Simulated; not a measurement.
# Habitual settings against a tight run: Mg (P-1, 2 atoms in the cell)

Self-consistent single point.

```xyz
2
Lattice="3.1720 0.0000 0.0000 -1.5860 2.7471 0.0000 0.0000 0.0000 5.1412" Properties=species:S:1:pos:R:3 pbc="T T T"
Mg     0.0020     1.8478     1.2761
Mg     1.5840     0.8993     3.8651
```

Method of the run: PBE, PAW files (plane waves).

Base settings: basis.ecutwfc = 420 eV; kpoints.mp_grid.grid = 12 12 7; hamiltonian.xc = pbe; hamiltonian.pseudopotentials = {kind: paw} (an earlier, softer set of the program's PAW files); scf.occupations.method = cold; scf.occupations.width = 0.2 eV.

Tight run (finer mesh or higher cutoff; not a proven limit): basis.ecutwfc: 420 eV → 590 eV; kpoints.mp_grid.grid: 12 12 7 → 17 17 10; scf.convergence.dr2_threshold: default (1e-07 eV) → 1e-09 eV. It gave Fermi level (on the code's own zero) 5.83 eV; pressure 0.92 GPa; largest force (vector length) 0.060 eV/Å.

Quick runs, as changes from the base:
- A: the base itself
- B: basis.ecutwfc: 420 eV → 295 eV; kpoints.mp_grid.grid: 12 12 7 → 8 8 8; scf.occupations.method: cold → gaussian; scf.occupations.width: 0.2 eV → 0.272 eV
- C: basis.ecutwfc: 420 eV → 210 eV; kpoints.mp_grid.grid: 12 12 7 → 8 8 8; hamiltonian.xc: pbe → lda; scf.occupations.method: cold → methfessel_paxton; scf.occupations.width: 0.2 eV → 0.136 eV [LDA (PW92)]
- D: basis.ecutwfc: 420 eV → 250 eV; kpoints.mp_grid.grid: 12 12 7 → 6 6 6; hamiltonian.xc: pbe → lda; scf.occupations.width: 0.2 eV → 0.272 eV; scf.convergence.dr2_threshold: default (1e-07 eV) → 0.001 eV [LDA (PW92)]
- E: basis.ecutwfc: 420 eV → 210 eV; kpoints.mp_grid.grid: 12 12 7 → 4 4 4; kpoints.mp_grid.shift: default → 0.5 0.5 0.5; scf.convergence.dr2_threshold: default (1e-07 eV) → 0.001 eV
- F: kpoints.mp_grid.grid: 12 12 7 → 4 4 4; scf.occupations.method: cold → methfessel_paxton; scf.occupations.width: 0.2 eV → 0.5 eV

Energies are extrapolated to zero smearing width, which holds to low order in the width alone.

Dashes: energy of C, D, another energy zero.

† marks runs with another functional, U, potentials or spin treatment: their distance from the tight run is not a convergence error alone.

The count of work is k-points × plane waves × bands × iterations; it is no time. 

Pressures in the table are the program's without its Pulay estimate, at a fixed set of plane waves; the tight run's value above holds the estimate.

The starting cell comes from a database of computed structures (which also holds hypothetical and non-ambient phases and stackings), without a prior relaxation at this level. Its atoms were displaced at random from the sites of space group no. 194.

| run | energy less tight (meV/atom) | pressure less tight (GPa) | largest miss in a force vector (eV/Å) | count of work / tight |
|---|---|---|---|---|
| A | 1.2 | -0.05 | 0.000 | 0.18 |
| B | 25.3 | -2.49 | 0.002 | 0.057 |
| C† | – | -61.45 | 0.007 | 0.033 |
| D† | – | -16.27 | 0.009 | 0.010 |
| E | 1456.9 | -59.45 | 0.037 | 0.0024 |
| F | -61.1 | -0.14 | 0.013 | 0.011 |

Among the runs at the tight run's level, the energy misses run from 1.2 to 1456.9 meV/atom.

Keys are those of the program.
